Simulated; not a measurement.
NiSi2, element substitutions

The reference is NiSi2 (space group Fm-3m, No. 225; non-magnetic).

```cif
data_NiSi2
_chemical_formula_sum 'Ni1 Si2'
_space_group_name_H-M_alt 'P 1'
_space_group_IT_number 1
_cell_length_a 3.81122
_cell_length_b 3.81122
_cell_length_c 3.81122
_cell_angle_alpha 60.000
_cell_angle_beta 60.000
_cell_angle_gamma 60.000
loop_
_space_group_symop_operation_xyz
  'x, y, z'
loop_
_atom_site_label
_atom_site_type_symbol
_atom_site_fract_x
_atom_site_fract_y
_atom_site_fract_z
_atom_site_occupancy
Ni1 Ni 0.00000 0.00000 0.00000 1
Si1 Si 0.25000 0.25000 0.25000 1
Si2 Si 0.75000 0.75000 0.75000 1
```

Each row replaces one element on all its sites; cell and atoms are relaxed.

The values are results of PBEsol (PAW, no SOC), not measurements.

```
variant  shortest interatomic distance     density
-------  -----------------------------  ----------
base                           2.334 Å  4.87 g/cm³
Si → Cd                        2.628 Å           ?
Ni → Tl                              ?  6.12 g/cm³
Ni → P                         2.478 Å  3.09 g/cm³
Si → S                         2.428 Å  4.63 g/cm³
```

Complete the table.


- Si → Cd, density: 8.42 g/cm³
- Ni → Tl, shortest interatomic distance: 2.842 Å

Other magnetic orders, which the real material may have, were not ruled out. Whether these cells are dynamically stable was not tested. As relaxed here, Cd2Ni, TlSi2 and Si2P are hypothetical phases, not in the database extracts checked. For NiS2 in this form, whether it has been made was not checked. Starting moments died away, wholly or in part, for Si → Cd, the base and Si → S; another magnetic solution may exist. Spin-polarised in the final run: NiS2; the other runs are not. An odd electron count without spin: TlSi2 and Si2P.
